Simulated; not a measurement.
A (0001) superlattice of 6 layers of CdS and 6 of CdSe (both in the wurtzite type), in-plane lattice that of CdSe strained by -2 %; the cell holds Cd12S6Se6. The layers are 20.1 Å (CdS) and 21.8 Å (CdSe) thick, and the averaged potential energy of an electron has a slope of +1.3 MV/cm × e in CdS.

Level of theory: PBE (plane waves to 420 eV, PAW). Scalar-relativistic, without spin–orbit coupling. Its k-point mesh 9×9×1, Fermi–Dirac width 0.01 eV.

Question: What slope does periodicity ask of CdSe, and by how much does the electron's potential energy change across CdS?

Answer: The potential must return over a period, so the slope in CdSe is −(+1.3) × 20.1 / 21.8 = -1.2 MV/cm × e if the steps at the two interfaces cancel; the supercell shows -1.1. Across CdS it rises by 0.26 eV.
